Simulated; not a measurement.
Start of a relaxation of fcc Rh (0 0 1) on zinc-blende GaP (0 0 1) (film strained to the substrate, started from cuts of the bulks and a machine-learned relaxation; slabs Ga5P6 and Rh12, which can lie off the formulas), prepared with a machine-learned potential:

```xyz
23
Lattice="3.8942 0.0000 -0.1162 0.0000 3.8942 0.0665 -2.1732 -0.4752 25.8066" Properties=species:S:1:pos:R:3 pbc="T T T"
Ga    -0.1170     0.2912     4.5917
Ga     1.5543     2.2849     1.7762
Ga     0.0778     0.1807    10.0854
Ga     1.9536     2.1837     7.3158
Ga     2.0853     2.0610    12.7978
P     -0.2889     2.2609     3.2840
P      2.7746     0.3589     0.5743
P      0.0486     2.1536     8.7529
P      1.8734     0.2623     5.9041
P      0.1682     2.0438    14.3518
P      2.0603     0.1403    11.3727
Rh     0.2516     1.9858    17.5824
Rh    -1.6990     0.0405    17.5463
Rh    -1.7474     2.0246    15.6203
Rh     0.1999     0.0780    15.5423
Rh     0.3568     1.9164    21.3221
Rh    -1.5864    -0.0317    21.3414
Rh    -1.6438     1.9459    19.4912
Rh     0.3045     0.0003    19.3914
Rh     0.4497     1.8539    25.1735
Rh    -1.4397    -0.0953    25.2690
Rh    -1.5341     1.8853    23.2788
Rh     0.4232    -0.0605    23.1341
```

These are PBE (plane waves to 420 eV, PAW) values and carry that method's errors. Scalar-relativistic, without spin–orbit coupling; the runs are not spin-polarised. Its k-point mesh 8×8×1, Fermi–Dirac width 0.05 eV.

Held fixed: cell quantities a, b, gamma; free forces relaxed under 0.04 eV/Å.

Problem. What does it relax into, and how much energy is released?

Solution. The energy falls by 0.360 eV, and the end has space group Pm.

```xyz
23
Lattice="3.8957 -0.0013 -0.0426 0.0001 3.8942 0.0693 -1.6819 -0.4591 25.9435" Properties=species:S:1:pos:R:3 pbc="T T T"
Ga     0.3670     0.2809     4.7195
Ga     2.2732     2.2761     2.0124
Ga     0.4220     0.1844    10.2252
Ga     2.3415     2.1789     7.4859
Ga     2.3988     2.0820    12.9603
P      0.3411     2.2525     3.3772
P      2.2828     0.3553     0.5048
P      0.4094     2.1560     8.8828
P      2.3299     0.2563     6.0739
P      0.4685     2.0565    14.4544
P      2.3864     0.1588    11.5795
Rh     0.5040     1.9994    17.6785
Rh    -1.4442     0.0536    17.6280
Rh    -1.4652     2.0356    15.6995
Rh     0.4830     0.0871    15.6853
Rh     0.5432     1.9332    21.4091
Rh    -1.4025    -0.0136    21.4142
Rh    -1.4252     1.9673    19.5380
Rh     0.5243     0.0194    19.4964
Rh     0.5860     1.8647    25.2748
Rh    -1.3632    -0.0807    25.2047
Rh    -1.3823     1.9004    23.3235
Rh     0.5634    -0.0467    23.2285
```
